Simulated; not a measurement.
An unnamed-code run: Mg2Ge with a change (uniaxial strain ε_zz = +2.00 %); PBEsol in the unnamed code (plane waves to 420 eV, PAW, no spin-orbit coupling).

Input:

Unnamed-code input:
```yaml
crystal:
  lattice:
    - [0, 3.1822161918, 3.2458605156]
    - [3.1822161918, 0, 3.2458605156]
    - [3.1822161918, 3.1822161918, 0]
  atoms:
    - { symbol: Mg, position: [0.25, 0.25, 0.25] }
    - { symbol: Mg, position: [0.75, 0.75, 0.75] }
    - { symbol: Ge, position: [0, 0, 0] }
basis: { ecutwfc: 420, ecutrho_ratio: 4, xc_grid: 2, fft_grid_basis: typed }
kpoints: { mp_grid: { grid: [13, 13, 13] } }
hamiltonian:
  xc: pbesol
  dispersion: none
  pseudopotentials: { kind: paw }
scf: { occupations: { method: fermi_dirac, width: 0.05 }, convergence: { dr2_threshold: 0.0000000003 } }
relax: { f_tol: 0.005, max_steps: 50 }
output: { forces: true, stress: true }
checkpoint: { write: state.ck, write_every: 1000 }
```

Output:

```
Relaxation: its limit of steps is 50 (relax.max_steps)
WARN dft: RAYON_NUM_THREADS=1 ignored (pool sized by the plan → 1); use --threads N
Pseudopotentials: kind: paw
Pseudopotential: Mg, paw, valence charge 10
Pseudopotential: Ge, paw, valence charge 14
Functional definition: PBEsol
Crystal: 3 atoms, lattice volume = 65.738 Å³
Basis set: ecut = 420 eV, 1267 PW (Γ), exchange–correlation on 64×64×64 points (8 copies of the dense FFT grid, shifted against one another)
Bands: 21, of which v1, the nominal top of the filled ones, is band 17 counted from 1 (16 counted from 0)
Symmetry: 16 space group operations
Space group: I4/mmm (ITA 139), of the structure as read, at distance tolerance 4.0e-5 Å
k-points: 196 of 2197
PAW frozen core: Mg, regenerated for the run's functional, and the local potential with it
PAW frozen core: Ge, regenerated for the run's functional, and the local potential with it
Initial density: superposition of atomic densities (neutral atoms: chi_scale 0, normalization atom), corrected by the library's trained network
Initial wavefunctions: pseudopotential atomic-orbital guess
Eigensolver: davidson
Functional: x = pbesol(κ = 0.804, μ = 0.12345679012345678), c = pbesol(β = 0.046)
SCF iter   1: F=—  HF=-8078.458564 eV  |F-HF|=—  |Δ(HF+E_count)|=         —  Δρ=5.37e-3  dr2=4.35e-2  ethr=1.77e-3  ⟨swp⟩=6.0  Hψ=18164  notcnv=0
all-band conjugate gradients solve this SCF's bands
preconditioner: auto → Kerker (q_TF=auto, 2.444 Å⁻¹)
SCF iter   2: F=—  HF=-8078.450437 eV  |F-HF|=—  |Δ(HF+E_count)|=   8.13e-3  Δρ=3.50e-3  dr2=2.01e-2  ethr=1.28e-4  ⟨swp⟩=1.2  Hψ=5749  notcnv=0
SCF iter   3: F=—  HF=-8078.445986 eV  |F-HF|=—  |Δ(HF+E_count)|=   4.45e-3  Δρ=1.11e-3  dr2=1.46e-3  ethr=5.91e-5  ⟨swp⟩=2.0  Hψ=5608  notcnv=0
SCF iter   4: F=—  HF=-8078.445678 eV  |F-HF|=—  |Δ(HF+E_count)|=   3.08e-4  Δρ=5.75e-4  dr2=3.96e-4  ethr=4.28e-6  ⟨swp⟩=2.0  Hψ=5881  notcnv=0
SCF iter   5: F=—  HF=-8078.445821 eV  |F-HF|=—  |Δ(HF+E_count)|=   1.43e-4  Δρ=2.24e-4  dr2=6.71e-5  ethr=1.16e-6  ⟨swp⟩=2.0  Hψ=5611  notcnv=0
SCF iter   6: F=—  HF=-8078.445832 eV  |F-HF|=—  |Δ(HF+E_count)|=   1.03e-5  Δρ=6.51e-5  dr2=4.13e-6  ethr=1.97e-7  ⟨swp⟩=2.0  Hψ=5750  notcnv=0
SCF iter   7: F=—  HF=-8078.445832 eV  |F-HF|=—  |Δ(HF+E_count)|=   9.79e-8  Δρ=1.70e-5  dr2=1.98e-7  ethr=1.21e-8  ⟨swp⟩=2.3  Hψ=6248  notcnv=0
SCF iter   8: F=—  HF=-8078.445832 eV  |F-HF|=—  |Δ(HF+E_count)|=   6.80e-7  Δρ=4.00e-6  dr2=1.18e-8  ethr=5.84e-10  ⟨swp⟩=2.1  Hψ=7215  notcnv=0
SCF iter   9: F=—  HF=-8078.445832 eV  |F-HF|=—  |Δ(HF+E_count)|=   6.34e-9  Δρ=7.67e-7  dr2=3.01e-10  ethr=3.48e-11  ⟨swp⟩=2.1  Hψ=6829  notcnv=0
SCF iter  10: F=-8078.445832 eV  HF=-8078.445832 eV  |F-HF|=1.46e-11  |Δ(HF+E_count)|=  4.27e-11  Δρ=1.53e-7  dr2=1.47e-11  ethr=1.00e-12  ⟨swp⟩=4.0  Hψ=13336  notcnv=0
SCF 1 converged in 10 iterations: F = -8078.445832 eV  dr2 = 1.47e-11
relax step   1: F+E_penalty+E_count = -8078.44583229 eV  Δ(F+E_penalty+E_count) = +0.000e0 eV  max|allowed force component| = 1.388e-17 eV/Å  Δτ_max = 0.0000 Å  (10 SCF iters, accepted)
the relaxation is at rest under the 16 symmetry operations that the run kept from its start: a minimum is not shown …
SCF converged after 10 iterations
Free energy (F): -8078.445832 eV
Harris-Foulkes:  -8078.445832 eV  (|F-HF|=1.46e-11)
Internal energy: -8078.445064 eV  (E = F + TS)
E sigma→0 (E₀):  -8078.445448 eV
Entropy (-TS):   -0.000769 eV (-0.256 meV/atom)
Fermi energy:    6.806098 eV
--- Per-component energies (eV) ---
  E_band       = -855.249928
  E_kinetic    = 263.160589
  E_local      = -5757.329341  (includes V_loc(G=0)·N_el)
  E_nonlocal   = 612.193329
  E_hartree    = 2266.748382
  E_xc         = -132.459788
  E_vxc        = -139.330943  (∫ρ·V_xc dr)
  E_paw        = -2541.720536  (= ΣΔE_a)
  E_vpaw       = -367.440680  (= ΣTr[D̂ρ^β])
  E_aug_tail   = 0.000315  (compensation charges beyond the density's cutoff)
  E_ewald      = -2790.073675
  E_core_change = 1.035661  (= ΣΔE_core)
  E_smearing   = -0.000769  (= −TS)
  E_closure    = 0.000000  (closes the sum)
  Σ components = -8078.445832   (vs F -8078.445832, Δ=0.00e0)
  [band-id]    e_kinetic+e_local+e_nonlocal+2·e_hartree+e_vxc+e_vpaw+e_augmentation_tail = -855.249966   (vs E_band -855.249928, Δ=-3.80e-5)
--- Forces (eV/Å), atoms counted from 1 ---
  atom   1  Mg     0.00000000    -0.00000000    -0.00000000
  atom   2  Mg    -0.00000000     0.00000000     0.00000000
  atom   3  Ge    -0.00000000     0.00000000     0.00000000
  max |Σ_I F_I| component: 5.52e-30 eV/Å
--- Stress (GPa, compression-positive) ---
       -0.412524       0.000000       0.000000
        0.000000      -0.412524      -0.000000
        0.000000      -0.000000      -2.152572
  P = ⅓ Tr σ = -0.9925 GPa (-9.925 kbar)
  The stress holds the Pulay correction. Without it, at fixed plane waves, as pw.x and ABINIT print it: P = -1.0012 GPa
  The stress includes an estimate of the error left by incomplete SCF convergence (largest component 0.0000 GPa).
--- Band table ---
  band table: none
--- Relaxed structure (1 steps of the walk, 1 accepted, 0 SCFs on fresh bases) ---
  F+E_penalty+E_count = -8078.44583229 eV   max|allowed force component| = 1.388e-17 eV/Å
  atoms:
    - { symbol: Mg, position: [0.25, 0.25, 0.24999999999999994] }
    - { symbol: Mg, position: [0.75, 0.75, 0.7499999999999998] }
    - { symbol: Ge, position: [0.0, 0.0, 0.0] }
```

Whether these cells are dynamically stable was not tested. All final runs are without spin polarisation. The cell was made from Mg2Ge in the anti-fluorite structure (space group Fm-3m, No. 225) by this change: uniaxial strain ε_zz = +2.00 %.
